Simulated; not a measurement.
For CsPbBr₃ (the non-perovskite NH₄CdCl₃-type structure with chains of edge-sharing octahedra, not the perovskite, which is also Pnma; No. 62, 20 atoms in the cell; start mp-567681), LDA (plane waves, PAW) gives:

```
Quantity                Value
---------------  ------------
cohesive energy  3.40 eV/atom
band gap              2.64 eV
```

**Question.** What does r²SCAN (PAW) give for the same quantities?

**Answer.** 
- cohesive energy: 3.00 eV/atom (shrinks by 0.40 eV/atom)
- band gap: 3.29 eV (rises by 0.65 eV)

Changes are worked out from the printed values.

Unless a cell is named, each level is at its own relaxed cell (LDA 34.19, r²SCAN 38.47 Å³/atom).

Levels without +SOC leave out spin–orbit coupling, which shifts energies and cells of such heavy elements.

Levels without +SOC have no spin–orbit coupling; where heavier elements are present it shifts gaps, mostly down, and can invert bands. Density-functional gaps are differences of (generalised) Kohn–Sham levels.

Caveats: the relaxation could not lower the start's symmetry, so the cell can be a saddle point above a distorted one (LDA, r²SCAN). The program's density-functional and Hartree–Fock values are scalar-relativistic unless marked +SOC, with PAW data made under PBE.

A start named mp-… is a Materials Project structure, which need not be a measured phase.
